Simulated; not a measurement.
# Several settings converged on TiRh3 (P4mm, 4 atoms in the cell)

```yaml
crystal:
  lattice:
    - [3.80684, 0.00000, 0.00000]
    - [0.00000, 3.80684, 0.00000]
    - [0.00000, 0.00000, 3.80684]
  atoms:
    - { symbol: Ti, position: [0.00000, 0.00000, 0.01313] }
    - { symbol: Rh, position: [0.50000, 0.50000, 0.00000] }
    - { symbol: Rh, position: [0.00000, 0.50000, 0.50000] }
    - { symbol: Rh, position: [0.50000, 0.00000, 0.50000] }
```

Base method: LDA (PW92), default PAW files made with PBE (plane waves).

Base settings: basis.ecutwfc = 420 eV; kpoints.mp_grid.grid = 9 9 9; hamiltonian.xc = lda; hamiltonian.pseudopotentials = {kind: paw} (the program's default PAW files); scf.occupations.method = fermi_dirac; scf.occupations.width = 0.1 eV.

The count of work is k-points × plane waves × bands × iterations; it is no time. Core times come from one kind of shared machine, to one figure; runs under 30 s give none.

**The cutoff for other potential files**

Level: DFT, LDA (PW92), plane waves, harder PAW files (source: dft) made with PBE.

In this ladder: hamiltonian.pseudopotentials = {kind: paw, source: dft}.

The second cell is the first with its lattice scaled by 0.98.

The mesh stays at the base's, so the ladder's end is converged at best in this setting alone.

The first pressure column holds the program's estimate of the finite-basis (Pulay) stress, which hides part of the cutoff error; the other is without it.

Only quantities that move along the ladder and can be compared are tabulated.

| basis.ecutwfc | free energy less the last step's (meV/atom) | energy of the compressed cell less the first (meV/atom) | pressure (GPa) | pressure without the Pulay estimate (GPa) | largest difference of a force vector from the last step's (eV/Å) | count of work / last | core time / last (rough) |
|---|---|---|---|---|---|---|---|
| 335 eV | 1478.07 | -5.45 | -8.08 | -107.36 | 0.335 | 0.094 | – |
| 405 eV | 208.45 | 10.24 | -6.28 | -24.63 | 0.068 | 0.14 | – |
| 520 eV | 11.18 | 4.56 | -7.12 | -8.18 | 0.001 | 0.21 | – |
| 630 eV | 1.59 | 4.70 | -7.11 | -7.18 | 0.000 | 0.27 | 0.4 |
| 740 eV | 0.92 | 4.68 | -7.11 | -7.14 | 0.000 | 0.35 | 0.5 |
| 890 eV | 0.45 | 4.67 | -7.12 | -7.13 | 0.000 | 0.46 | 0.4 |
| 1110 eV | 0.28 | 4.66 | -7.12 | -7.13 | 0.000 | 0.65 | 0.7 |
| 1480 eV | 0.00 | 4.65 | -7.12 | -7.13 | 0.000 | 1.0 | 1 |

Coarsest basis.ecutwfc that holds the forces within 0.02 eV/Å of the last step, with all finer ones: 520 eV, at 0.21 of the last step's count of work; the step before is off by 0.068 eV/Å.

Coarsest basis.ecutwfc that holds the energy of the compressed cell less the first within 0.2 meV/atom of the last step, with all finer ones: 520 eV, at 0.21 of the last step's count of work; the step before is off by 5.6 meV/atom.

Coarsest basis.ecutwfc that holds the free energy within 5 meV/atom of the last step, with all finer ones: 630 eV, at 0.27 of the last step's count of work and about 0.4 of the last step's time; the step before is off by 11 meV/atom.

The energy difference between the two cells stays within 1 meV/atom of the last step's from 520 eV on, the total only from 740 eV on: much of the error is common to both cells and cancels.

At the lowest cutoff the pressure without the Pulay estimate lies 100 GPa under the last step's, the usual sign of Pulay stress in an incomplete plane-wave basis.

**The relaxed cell against the cutoff**

On TiRh₃ (Pm-3m, 4 atoms in the cell): atoms on their sites.

In this ladder: relax = cell and atoms.

The mesh stays at the base's, so the ladder's end is converged at best in this setting alone.

Only quantities that move along the ladder and can be compared are tabulated.

```tsv
basis.ecutwfc	relaxed volume (Å³/atom)	relaxation steps	core time / last (rough)
210 eV	13.792	2	–
295 eV	13.422	12	0.5
355 eV	13.408	7	–
420 eV	13.412	5	0.5
505 eV	13.411	5	–
630 eV	13.411	5	0.6
840 eV	13.411	5	1
```

Coarsest basis.ecutwfc that holds the relaxed volume within 0.027 Å³/atom of the last step, with all finer ones: 295 eV; the run at 210 eV gives no relaxed volume to compare.

At 210 eV the run stopped after 2 steps at the volume of the starting cell, so 13.792 Å³/atom is no equilibrium volume at that cutoff. The program relaxes on a stress corrected for the finite basis.

On the base run: the starting cell comes from a database of computed structures (which also holds hypothetical and non-ambient phases and stackings), without a prior relaxation at this level. Its lattice was rescaled by up to half a per cent. One atom was moved a little off its site on purpose. Spin polarisation is off.

Left out of this page: 1 run of the series failed or unconverged.

Keys are those of the program.
